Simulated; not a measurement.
CdS (wurtzite), pyramidal I {10-11} plane, cut in the gap of 0.67 Å between Cd and S layers, slip along 1/3<11-20>. One fault in a tilted periodic cell of 20 layers (16.041 Å high, held); atoms relax along the normal alone, which with the held height raises the peaks somewhat. Slip vector 4.197 Å long. k-points: Γ-centred 7×4×2 mesh; occupations: Fermi-Dirac, 0.050 eV; spin polarisation not allowed. No spin-orbit coupling.

### Question
What is the computed shape of the fault-energy line (peak, inner minima, steepest slope) (PBE)?

### Answer

- highest fault energy on the line = 1560 mJ/m² at 0.50 of the slip
- inner minima (faults that can rest on this line) = none on the points computed
- steepest rise (ideal shear stress of rigid slip, from neighbouring points) = 11 GPa
- pressure of the held cell at the peak = 0.92 GPa
(fraction of slip, γ (mJ/m²)): (0.000, 0); (0.083, 155); (0.167, 507); (0.250, 879); (0.333, 1213); (0.417, 1464); (0.500, 1560); (0.583, 1464); (0.667, 1213); (0.750, 879); (0.833, 507); (0.917, 155)
